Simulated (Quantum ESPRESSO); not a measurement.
# Several settings converged on Sn (Imma, 2 atoms in the cell)

```yaml
crystal:
  lattice:
    - [2.92374, 2.92374, 1.59477]
    - [-2.92374, 2.92374, 1.59477]
    - [-2.92374, -2.92374, 1.59477]
  atoms:
    - { symbol: Sn, position: [0.76568, 0.50000, 0.26568] }
    - { symbol: Sn, position: [0.00000, 0.00000, 0.00000] }
```

Base method: PBE, SSSP 1.1.2 efficiency (PBE) pseudopotentials (plane waves; Quantum ESPRESSO).

Base settings: ecutwfc = 40 Ry; ecutrho = 320 Ry; occupations = smearing; smearing = gaussian; degauss = 0.0073499 Ry; potentials = {Sn: Sn_pbe_v1.uspp.F.UPF}; K_POINTS = automatic 5 5 5 0 0 0; conv_thr = 1e-10 Ry.

The count of work is k-points × plane waves × bands × iterations; it is no time. Core times come from one kind of shared machine, to one figure; runs under 30 s give none.

**The k-point mesh at a smearing width of 0.02 eV**

In this ladder: degauss = 0.00147 Ry.

Only quantities that move along the ladder and can be compared are tabulated.

| K_POINTS | free energy less the last step's (meV/atom) | pressure (GPa) | largest difference of a force vector from the last step's (eV/Å) | count of work / last | core time / last (rough) |
|---|---|---|---|---|---|
| automatic 4 4 4 0 0 0 | 44.37 | 2.03 | 0.013 | 0.018 | – |
| automatic 6 6 6 0 0 0 | 7.11 | 2.13 | 0.006 | 0.046 | – |
| automatic 9 9 9 0 0 0 | 3.94 | 2.25 | 0.001 | 0.11 | 0.2 |
| automatic 13 13 13 0 0 0 | -1.74 | 2.18 | 0.003 | 0.30 | 0.5 |
| automatic 19 19 19 0 0 0 | 0.00 | 2.19 | 0.000 | 1.0 | 1 |

Coarsest K_POINTS that holds the free energy within 5 meV/atom of the last step, with all finer ones: automatic 9 9 9 0 0 0, at 0.11 of the last step's count of work and about 0.2 of the last step's time; the step before is off by 7.1 meV/atom.

Coarsest K_POINTS that holds the forces within 0.01 eV/Å of the last step, with all finer ones: automatic 6 6 6 0 0 0, at 0.046 of the last step's count of work; the step before is off by 0.013 eV/Å.

Coarsest K_POINTS that holds the pressure within 0.05 GPa of the last step, with all finer ones: automatic 13 13 13 0 0 0, at 0.30 of the last step's count of work; the step before is off by 0.06 GPa.

**The mesh under tetrahedron occupations**

In this ladder: occupations = tetrahedra_opt; smearing = default; degauss = default.

Only quantities that move along the ladder and can be compared are tabulated.

| K_POINTS | free energy less the last step's (meV/atom) | pressure (GPa) | largest difference of a force vector from the last step's (eV/Å) | count of work / last | core time / last (rough) |
|---|---|---|---|---|---|
| automatic 5 5 5 0 0 0 | 92.47 | 2.93 | 0.027 | 0.031 | – |
| automatic 6 6 6 0 0 0 | 56.24 | 2.49 | 0.014 | 0.083 | 0.1 |
| automatic 8 8 8 0 0 0 | 34.93 | 2.40 | 0.001 | 0.27 | 0.3 |
| automatic 11 11 11 0 0 0 | 12.77 | 2.26 | 0.004 | 0.25 | 0.3 |
| automatic 18 18 18 0 0 0 | 0.00 | 2.23 | 0.000 | 1.0 | 1 |

Coarsest K_POINTS that holds the pressure within 0.1 GPa of the last step, with all finer ones: automatic 11 11 11 0 0 0, at 0.25 of the last step's count of work and about 0.3 of the last step's time; the step before is off by 0.17 GPa.

Coarsest K_POINTS that holds the forces within 0.01 eV/Å of the last step, with all finer ones: automatic 8 8 8 0 0 0, at 0.27 of the last step's count of work and about 0.3 of the last step's time; the step before is off by 0.014 eV/Å.

Coarsest K_POINTS that holds the free energy within 5 meV/atom: not settled: the last two steps still differ by 13 meV/atom, over half the tolerance, so the ladder does not show it.

On the base run: the starting cell has typed, rounded lattice constants, without a prior relaxation at this level. Its lattice was rescaled by up to half a per cent. The crystal is white tin (β-Sn, I4₁/amd); one atom was moved a little off its site on purpose, which lowers the symmetry to Imma. Without a gap this mesh is coarse (it stands for a supercell whose shortest vector is 16 Å).
